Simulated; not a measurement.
CsCaH₃ (Pm-3m), PBEsol, rigid bands: N_v = 1.55e20 cm⁻³ at 300 K and a hole conductivity mass of 0.889 mₑ.

Problem. For 1e17 holes per cm³ at 300 K, place the Fermi level, estimate the Seebeck coefficient of a parabolic band with constant τ, and give mobility and conductivity for τ = 50 fs.

Solution. The level lies k_BT ln(N_v/p) = 0.190 eV above the valence-band maximum. S ≈ +(k_B/e)[ln(N_v/p) + 5/2] = 848 μV/K, against 842 μV/K from the full bands (mean over directions). μ = eτ/m = 98.9 cm²/(V·s) and σ = peμ = 1.58 S/cm. τ is assumed, not computed.

Band transport and this doping are assumed; polarons and phonon drag are left out. Spin-orbit coupling is left out; where it splits the top of the valence band, N_v and the p-type Seebeck coefficient come out somewhat high without it.

Computed structure, not matched to a measured one here, so possibly hypothetical: CsCaH3 (Pm-3m).
